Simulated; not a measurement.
All values below come from PBE (plane waves to 420 eV, PAW).

Host crystal: rock-salt TiC, a metal or without a clear band gap (PBE).

Electrostatic potential energy of an electron, averaged over planes parallel to the surface, in eV from the Fermi level, for SiH3 on the 1x1 (100) surface of rock-salt TiC (cut with top plane C + Ti), one in a 2x2 cell, started at the site 'bridge C-Ti (span 2.2 Å)':

(z (Å), V (eV)): (5.10, 4.45); (5.38, 4.45); (5.67, 4.45); (5.95, 4.45); (6.23, 4.44); (6.52, 4.43); (6.80, 4.42); (7.08, 4.38); (7.37, 4.30); (7.65, 4.13); (7.93, 3.77); (8.22, 3.01); (8.50, 1.36); (8.78, -2.58); (9.07, -9.86); (9.35, -15.97); (9.63, -16.15); (9.92, -11.10); (10.20, -5.19); (10.48, -1.31); (10.77, -1.42); (11.05, -5.95); (11.33, -13.05); (11.62, -17.44); (11.90, -15.41); (12.18, -8.86); (12.47, -2.99); (12.75, -0.77); (13.03, -3.04); (13.32, -8.87); (13.60, -15.40); (13.88, -17.53); (14.17, -13.20); (14.45, -6.07); (14.73, -1.54); (15.02, -1.49); (15.30, -5.37); (15.58, -11.20); (15.87, -16.26); (16.15, -16.26); (16.43, -10.35); (16.72, -3.24); (17.00, 0.25); (17.28, 0.79); (17.57, 0.14); (17.85, -0.66); (18.13, -0.80); (18.42, 0.89); (18.70, 2.24); (18.98, 2.69); (19.27, 3.36); (19.55, 3.71); (19.83, 3.84); (20.12, 3.89); (20.40, 3.91); (20.68, 3.92); (20.97, 3.93); (21.25, 3.93); (21.53, 3.93); (21.82, 3.93); (22.10, 3.93); (22.38, 3.93); (22.67, 3.93); (22.95, 3.93); (23.23, 3.93)

Slab: 36 atoms, 6.6 Å thick at the start under the adsorbate (thin: gaps and levels are the slab's own); k 5x5x1, smearing 0.1 eV, dipole-corrected; 16 atoms held, the rest relaxed; no symmetry held; no spin, no spin-orbit, no U, no dispersion correction. At the end it is bonded to C + 2 Ti. In PBE it is, or lies within 0.03 eV of, the lowest of the starts that converged.

Question: The surface cell has an area of 37.55 Å². What dipole along the normal does the step between the two vacuum levels imply?

Answer: the top vacuum level lies 0.52 eV below the bottom one; p = −ε₀ A ΔV (ε₀ = 0.005526 e/(V·Å)) gives 0.11 e·Å a cell.
